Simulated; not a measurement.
The starting structures come from a database of crystals and need not be the phases stable at ambient conditions.

**Evanescent states of SnS₂ (Fd-3m, not sure to be the ambient phase, 12 atoms a cell, 23.6 Å³ an atom) along the normal of (111)**

All values below come from PBEsol (plane waves, PAW).

No gap correction and no spin-orbit coupling.

Energies count from the valence-band top; κ is the least over a 6×6 mesh across the current.

| E (eV) | κ (1/Å) | where |
|---|---|---|
| 0.04 | 0.069 | off Γ |
| 0.10 | 0.117 | off Γ |
| 0.17 | 0.143 | Γ |
| 0.24 | 0.138 | Γ |
| 0.32 | 0.140 | Γ |
| 0.39 | 0.142 | Γ |
| 0.46 | 0.143 | Γ |
| 0.53 | 0.144 | Γ |
| 0.59 | 0.144 | Γ |
| 0.67 | 0.144 | Γ |
| 0.73 | 0.143 | Γ |
| 0.81 | 0.140 | Γ |
| 0.88 | 0.136 | Γ |
| 0.94 | 0.128 | Γ |
| 1.01 | 0.108 | Γ |
| 1.08 | 0.071 | Γ |

Task: How thick must the barrier be to attenuate the transmission by 10^6 when the electrodes' Fermi level lies at 0.67 eV?

Result: d = 6 ln 10 / (2 × 0.144) = 48.0 Å.
